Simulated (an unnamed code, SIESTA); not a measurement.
# One structure in several programs: InCuS2 (I-42d, 8 atoms in the cell)

Self-consistent single point.

```
CELL_PARAMETERS angstrom
     -2.74805     2.74805     5.53861
      2.74805    -2.74805     5.53861
      2.74805     2.74805    -5.53861
ATOMIC_POSITIONS crystal
  In 0.50000 0.50000 0.00000
  In 0.25000 0.75000 0.50000
  Cu 0.75000 0.25000 0.50000
  Cu 0.00000 0.00000 0.00000
  S  0.87500 0.90380 0.52880
  S  0.09620 0.62500 0.97120
  S  0.37500 0.34620 0.47120
  S  0.65380 0.12500 0.02880
```

Shared settings, as the unnamed code writes them: kpoints.mp_grid.grid = 5 5 5; magnetization.spin_orbit = true; scf.occupations.method = gaussian; scf.occupations.width = 0.0147 Ry. Potentials and cutoffs stand in the table.

| code | model | pressure (GPa) | largest force (eV/Å) | cutoff |
|---|---|---|---|---|
| SIESTA | GGA PBE with spin-orbit coupling, numerical atomic orbitals DZP, PseudoDojo PBE fully relativistic norm-conserving potentials (rewritten from UPF to PSML) | – | 0.186 | grid 400 Ry |
| unnamed code | PBE with spin-orbit coupling, PAW files | 3.23 | 0.152 | default |

Size of the force on each atom (eV/Å): Sizes of forces hide their directions.

| code | In1 | In2 | Cu3 | Cu4 | S5 | S6 | S7 | S8 |
|---|---|---|---|---|---|---|---|---|
| SIESTA | 0.002 | 0.002 | 0.003 | 0.003 | 0.186 | 0.183 | 0.183 | 0.186 |
| unnamed code | 0.000 | 0.000 | 0.000 | 0.000 | 0.152 | 0.152 | 0.152 | 0.152 |

A dash marks a value that a program does not give, or that is left out as unsure.

The spread over the programs that give each value: largest force from 0.152 to 0.186 eV/Å.

SIESTA uses small atom-centred bases, whose incompleteness enters pressures, forces and empty levels differently from a plane-wave cutoff.

The starting cell comes from a database of computed structures (which also holds hypothetical and non-ambient phases and stackings), without a prior relaxation at this level. Its lattice was rescaled by a random factor within 2.5 % of one.

Keys are those of the unnamed code.
